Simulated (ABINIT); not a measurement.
Input and output of a self-consistent single point for MgS (I4mm, 2 atoms in the cell) (ABINIT).

Computed with LDA (PW92), norm-conserving pseudopotentials (PseudoDojo nc-sr-04 LDA standard) (plane waves; ABINIT 10.0.3).

The change in words: lattice scaled by 0.98; ngkpt: 4 4 4 → 5 5 5. Reference geometry:
```xyz
2
Lattice="0.0000 2.6078 2.6078 2.6078 0.0000 2.6078 2.6078 2.6078 0.0000" Properties=species:S:1:pos:R:3 pbc="T T T"
Mg     0.0000     0.0000     0.0500
S      2.6078     2.6078     2.6078
```

Reference input (self-consistent single point, DFT, LDA (PW92), plane waves, norm-conserving pseudopotentials (PseudoDojo nc-sr-04 LDA standard)): pseudos = [Mg.upf, S.upf]; ecut = 84 Ry; occopt = 3; tsmear = 0.05 eV; ngkpt = 4 4 4; nshiftk = 1; shiftk = 0 0 0; potentials = PseudoDojo nc-sr-04 LDA standard; nband = 13; kptopt = 1; nstep = 80; toldfe = 1e-09 Ha. This run's input differs from it in these lines:

```diff
@@ -5,5 +5,5 @@
 rprim
-        -0.0000000000    2.6078000000    2.6078000000
-         2.6078000000   -0.0000000000    2.6078000000
-         2.6078000000    2.6078000000   -0.0000000000
+         0.0000000000    2.5556440000    2.5556440000
+         2.5556440000    0.0000000000    2.5556440000
+         2.5556440000    2.5556440000    0.0000000000
 natom 2
@@ -20,3 +20,3 @@
 kptopt 1
-ngkpt 4 4 4
+ngkpt 5 5 5
 nshiftk 1
```

Log, with long lists cut:

```
--- !BeginCycle
solver: {iscf: 7, nstep: 80, nline: 4, wfoptalg: 0, }
tolerances: {toldfe: 1.00E-09, }
...

     iter   Etot(hartree)      deltaE(h)  residm     vres2
 ETOT  1  -70.410557604196    -7.041E+01 6.326E-02 1.303E+02
 ETOT  2  -70.447790277149    -3.723E-02 7.517E-04 7.509E+00
 ETOT  3  -70.448819095530    -1.029E-03 2.277E-04 1.718E-01
 ETOT  4  -70.448830510137    -1.141E-05 9.054E-05 1.032E-03
 ETOT  5  -70.448830600534    -9.040E-08 8.778E-05 1.691E-04
 ETOT  6  -70.448830637774    -3.724E-08 5.160E-05 9.654E-07
 ETOT  7  -70.448830637820    -4.539E-11 3.521E-05 2.710E-08
 ETOT  8  -70.448830637825    -5.386E-12 2.794E-05 3.090E-11
 At SCF step    8, etot is converged :
  for the second time, diff in etot=  5.386E-12 < toldfe=  1.000E-09

 Cartesian components of stress tensor (hartree/bohr^3)
  sigma(1 1)= -3.70584949E-05  sigma(3 2)=  0.00000000E+00
  sigma(2 2)= -3.70584949E-05  sigma(3 1)=  0.00000000E+00
  sigma(3 3)= -4.91352126E-05  sigma(2 1)=  0.00000000E+00

 ----iterations are completed or convergence reached----

 reduced coordinates (array xred) for    2 atoms
       0.009587000000      0.009587000000      0.990413000000
       0.500000000000      0.500000000000      0.500000000000
 cartesian forces (eV/Angstrom) at end:
    1     -0.00000000000000    -0.00000000000000    -0.16960907561915
    2      0.00000000000000     0.00000000000000     0.16960907561915
 frms,max,avg= 9.7923845E-02 1.6960908E-01   0.000E+00  0.000E+00 -3.484E-05 e/A
   [... lines left out ...]
 Fermi (or HOMO) energy (eV) =   6.07309   Average Vxc (eV)= -10.46372
   [... lines left out ...]
total_energy        : -7.04488306378253E+01
total_energy_eV     : -1.91701017297399E+03
band_energy         : -1.31936432454723E+01
...

-Cartesian components of stress tensor (GPa)         [Pressure=  1.2087E+00 GPa]
- sigma(1 1)= -1.09029838E+00  sigma(3 2)=  0.00000000E+00
- sigma(2 2)= -1.09029838E+00  sigma(3 1)=  0.00000000E+00
- sigma(3 3)= -1.44560762E+00  sigma(2 1)=  0.00000000E+00

 Calculation completed.
```

The run converged in 8 iterations. Against the reference run the free energy drops by 28.0 meV/atom, the pressure goes from -3.23 to 1.21 GPa, the largest force goes from 0.119 to 0.170 eV/Å and the gap on the mesh goes from 2.519 to 3.090 eV.

The starting cell has typed, rounded lattice constants, without a prior relaxation at this level. Its lattice was rescaled by up to half a per cent. One atom was moved a little off its site on purpose. For this run, on top of that: lattice scaled by 0.98. Another mesh or the band path of this cell gives a smaller gap, so this value is not converged in the mesh: the Γ-centred 5 5 5 mesh leaves out the X point, where rock-salt MgS has its conduction-band minimum, while 4 4 4 holds it. The rise of the gap is thus an artefact of the mesh, not an effect of compression. The energy difference also mixes the changes of lattice and mesh, and can't be read as the energy of compression alone.
